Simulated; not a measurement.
Structure of amorphous Hf21O42H4 on hcp Ru (0001) (periodic cell): The frame is taken from a snapshot of dynamics held at 1440 K (mean kinetic temperature of the stretch 1319 K), run with the CHGNet potential and a short-range wall. O atoms were pushed apart under 1.9 Å during the dynamics, to hinder bonds among them. The film was packed at a set density and make-up, and crystal atoms are held in the hot stages. The stretch lasted under a few ps.

```xyz
115
Lattice="8.1642 0.0000 0.0000 0.0000 9.4272 0.0000 0.0000 0.0000 19.7545" Properties=species:S:1:pos:R:3 pbc="T T T"
Ru     1.3576     0.2301    19.7269
Ru     0.3717     2.8084     0.0745
Ru     1.4011     5.2695     0.2855
Ru     8.0274     7.3418     0.2846
Ru     3.9139     0.5706     0.0581
Ru     2.7001     2.9061     0.4151
Ru     4.1330     5.1172     0.6505
Ru     2.8176     7.6328     0.4235
Ru     7.1156     0.4391     0.1021
Ru     5.8434     2.9113     0.4002
Ru     6.8204     5.3562    19.6352
Ru     5.3459     7.6472    19.6720
Ru     8.1425     1.5339     2.4499
Ru     1.5537     3.8445     2.5122
Ru     8.0493     6.0940     2.5686
Ru     1.3928     8.4436     2.3388
Ru     2.4599     1.4334     2.3106
Ru     4.2873     3.1376     2.4443
Ru     2.7280     6.1186     2.4797
Ru     4.0758     8.1398     2.5151
Ru     5.6267     1.0434     2.2932
Ru     7.1345     3.7133     2.2867
Ru     5.4440     6.0689     2.5482
Ru     6.7581     8.4354     2.4229
Ru     1.5511     0.8184     4.7744
Ru     7.9951     2.8795     4.5618
Ru     1.3451     5.3835     4.6007
Ru     8.0752     7.8202     4.6067
Ru     3.9043     0.8636     4.2915
Ru     2.8122     3.1106     4.7014
Ru     3.8151     5.3751     4.3887
Ru     2.4550     7.7733     4.7435
Ru     6.7396     0.4964     4.8235
Ru     5.6195     3.1482     4.4529
Ru     6.9575     5.3408     4.7159
Ru     5.2644     7.9550     4.7531
Ru     7.9983     1.7983     6.7015
Ru     1.1138     4.0888     6.6804
Ru     0.0511     6.3460     6.7769
Ru     1.4567     8.5235     7.0789
Ru     2.4592     1.7333     6.8499
Ru     4.1087     3.8989     6.7242
Ru     2.9693     6.4290     6.8396
Ru     3.8859     8.7541     7.0698
Ru     5.4596     1.8085     6.4624
Ru     6.9257     4.0882     7.0769
Ru     5.5866     6.2452     6.5261
Ru     6.8852     8.9068     7.0564
Hf     2.9731     9.0204    10.6947
Hf     0.7093     6.9360    10.2204
Hf     2.5617     7.2828    17.3514
Hf     0.8322     4.4117    17.4736
Hf     6.2421     6.7864    16.7632
Hf     6.1519     7.7338    13.1192
Hf     3.1553     5.6548    12.4327
Hf     3.2755     8.3887    14.2115
Hf     1.9663     3.8314     9.4601
Hf     5.2728     3.8230    14.5043
Hf     2.7901     2.3923    12.6736
Hf     5.4781     1.2622    11.7345
Hf     4.7164     3.9420    17.6897
Hf     6.7723     1.2532    16.9573
Hf     7.8518     4.0490    12.1304
Hf     5.3722     7.2485     9.9125
Hf     5.6998     3.8192     9.4137
Hf     0.3490     0.4347    13.6478
Hf     7.7952     0.8404     9.6710
Hf     0.3955     6.1248    14.8887
Hf     1.7854     1.5509    16.3959
O      0.4123     4.9258    10.1770
O      2.8852     5.3670    17.5123
O      2.6296     3.9734    11.3635
O      7.9582     0.7011    15.5699
O      6.4529     3.2861    11.3179
O      1.0224     5.6296    12.9668
O      6.3911     0.1741    13.4278
O      4.5635     9.1545    15.5162
O      4.7192     5.7745    11.1177
O      1.2636     9.0561     9.5547
O      3.7352     3.6786     8.9643
O      6.9524     7.9447     9.2451
O      0.8439     8.0760    14.0215
O      3.3650     3.9829    13.8154
O      2.8541     2.8878    17.2949
O      2.3816     6.8116    15.1680
O      2.3144     5.8475     9.0367
O      6.8640     8.8709    17.9951
O      6.7818     7.3200    14.8788
O      4.3797     6.9681    13.4181
O      0.7166     2.4676    12.8623
O      6.7352     4.8030    17.3300
O      2.2670     1.6685    14.5651
O      0.7384     4.2095    15.5465
O      4.0630     8.4438     9.0667
O      5.7232     1.5375    18.8292
O      2.3068     7.1250    11.1848
O      0.4809     6.8600    16.9796
O      4.9347     2.0830    13.4908
O      0.8308     2.2890     9.6969
O      4.4981     7.5712    17.5443
O      0.1975     2.4357    17.3013
O      5.4202     2.7607    16.1636
O      7.7899     0.5353    11.6229
O      4.9246     5.3384    15.6884
O      6.0444     1.6201     9.7830
O      4.9443     8.6708    11.6631
O      3.4784     1.5615    10.9640
O      2.2245     0.2752    12.5644
O      5.5792     5.6333     8.7998
O      7.4021     7.1384    11.6345
O      6.6098     4.9104    13.5800
H      2.4961     0.1097    17.3096
H      1.1499     8.3263    18.8217
H      4.0483     2.2516     7.2992
H      4.9164     0.5746    15.1666
```

All values below come from PBE, scalar-relativistic without spin-orbit coupling (plane waves to 420 eV, PAW). Sampling: a 2×2×1 Γ-centred mesh; Fermi-Dirac width 0.1 eV; no spin polarisation.

Question: What static pressure (without the ions' kinetic part) does the frame have on this sampling and cutoff?

Answer: 62.1 kbar

Question: What forces act on the atoms?

Answer: 
```
atom     Fx     Fy     Fz
----  -----  -----  -----
Ru1    0.85   1.10   1.14
Ru2   -2.02  -0.04   0.83
Ru3    0.47   0.49   1.53
Ru4    0.83   1.95   1.01
Ru5    0.89   0.19   1.42
Ru6    2.24   0.57  -2.03
Ru7    0.47  -0.66  -1.24
Ru8   -0.36  -0.61  -0.91
Ru9   -1.13  -0.44   0.10
Ru10  -2.14   0.86  -0.02
Ru11  -0.45  -1.77   0.01
Ru12  -0.05  -0.34   0.44
Ru13   1.05  -2.45   0.06
Ru14  -1.44  -1.14  -0.26
Ru15   1.38  -0.11  -1.44
Ru16  -0.81  -0.13   0.56
Ru17   0.40  -2.14   0.30
Ru18  -0.48   2.67  -0.52
Ru19  -2.40   0.39  -1.31
Ru20   0.12   4.09   0.37
Ru21  -1.35   1.75  -0.55
Ru22  -1.36   2.52   0.14
Ru23   1.04  -0.18  -0.09
Ru24   0.74  -1.91  -0.24
Ru25  -3.21  -1.41  -0.33
Ru26   2.73   1.90  -0.48
Ru27  -0.38   1.69   0.44
Ru28   0.32  -0.07   0.50
Ru29   2.66  -2.08   1.09
Ru30  -1.19  -0.21   0.54
Ru31   3.88  -0.44   3.32
Ru32   1.79   0.52  -0.24
Ru33   0.79   1.90  -2.24
Ru34  -1.81   0.49   1.07
Ru35  -1.36  -0.12  -1.47
Ru36   0.62  -0.83  -0.10
Ru37   0.40  -1.64   0.37
Ru38   2.19  -1.50  -0.28
Ru39   0.05   0.49  -0.61
Ru40  -1.29   0.93  -1.04
Ru41   0.14  -0.81  -0.40
Ru42  -0.56   2.05  -0.48
Ru43  -1.30  -1.64   0.47
Ru44   1.18   0.36  -1.74
Ru45   0.36  -2.05   1.92
Ru46  -0.85  -1.10  -0.81
Ru47  -1.78   0.57   1.49
Ru48   0.12  -1.74   0.12
Hf49  -1.50   1.39  -1.24
Hf50  -3.21  -0.70  -3.10
Hf51  -0.89  -0.42   0.48
Hf52   0.58   0.95   0.76
Hf53  -1.01   0.20   2.04
Hf54   2.93  -1.68  -3.62
Hf55  -1.16  -2.21  -0.69
Hf56  -4.26   0.19   0.38
Hf57  -2.07   1.75  -0.95
Hf58  -1.22   1.13  -0.51
Hf59  -1.62   0.70   1.26
Hf60   3.10  -0.42   0.02
Hf61  -2.18   1.69  -0.57
Hf62  -1.10  -0.36   1.94
Hf63   6.02   3.66   2.22
Hf64  -0.86  -1.55   0.66
Hf65  -1.37  -1.27   0.40
Hf66  -0.63   2.07  -2.46
Hf67   0.91  -1.93  -0.81
Hf68   2.09   0.14  -2.41
Hf69  -0.06   0.42   0.87
O70   -3.12   0.17   2.51
O71   -0.49  -0.98   0.43
O72   -0.06   0.16   0.89
O73    1.18  -0.08  -0.40
O74   -4.48  -1.45  -1.13
O75    0.72  -0.77   0.51
O76    0.38   0.71   1.19
O77    0.24   0.41  -0.33
O78   -0.37  -0.80   1.56
O79    2.04  -2.47   0.37
O80    5.64  -1.00  -1.22
O81    3.79   2.12  -1.26
O82    0.71   0.01  -0.29
O83    0.68   2.24  -0.46
O84    0.68   0.23   0.17
O85    2.12   1.16   0.88
O86   -0.38   1.54  -1.89
O87   -0.46   0.08  -1.44
O88    0.64  -1.47   3.19
O89   -1.80   0.12   1.15
O90   -0.81   1.41  -0.41
O91    0.44   1.05   1.26
O92    0.26  -1.88   0.70
O93   -0.13   1.40  -0.70
O94   -0.67   0.90   0.72
O95   -1.25  -0.70  -1.68
O96    2.57   1.41   2.67
O97   -1.02  -1.76  -1.22
O98   -1.16  -0.46  -1.70
O99   -0.25  -0.16   0.48
O100   1.70  -0.51  -0.12
O101  -0.81   0.17   1.48
O102   1.17  -2.50   1.54
O103  -1.06   0.17  -0.89
O104   0.47   1.01   2.43
O105  -2.66   0.22  -0.66
O106  -1.67   0.52  -1.62
O107   2.48  -0.42  -0.44
O108   1.42  -1.86   1.05
O109   0.71   1.21  -1.90
O110  -1.11  -0.38   0.18
O111   1.65  -0.32  -0.53
H112   0.09  -1.01  -0.14
H113  -0.15  -0.71  -0.37
H114  -0.16  -0.51   0.88
H115  -0.22   0.11  -0.50
```
(forces in eV/Å)
